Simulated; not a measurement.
# GaSb: response to strain

The parent structure is GaSb in the zinc blende structure (space group F-43m, No. 216; a = 6.111 Å). Axes: x, y, z lie along the cube axes.

Strains are applied to the cell and any free atomic positions relax.

Computed with PBEsol (plane waves to 420 eV, PAW, without spin-orbit coupling).

Candidates:
(a) tensor shear ε_xy = +1.71 %
(b) tensor shear ε_xy = +1.43 %
(c) tensor shear ε_xy = +1.14 %
(d) tensor shear ε_xy = +2.00 %
(e) tensor shear ε_xy = +0.57 %

Notes on the quantities. energy relative to the base: free energy F.

Question: Order them by energy relative to the base, highest first.

Answer: (d) tensor shear ε_xy = +2.00 % (+5.6 meV/atom), (a) tensor shear ε_xy = +1.71 % (+4.1 meV/atom), (b) tensor shear ε_xy = +1.43 % (+2.9 meV/atom), (c) tensor shear ε_xy = +1.14 % (+1.8 meV/atom), (e) tensor shear ε_xy = +0.57 % (+0.5 meV/atom)

No phonon test of stability was made. The final runs are not spin-polarised.

The program is a quantum-chemistry and plane-wave code.
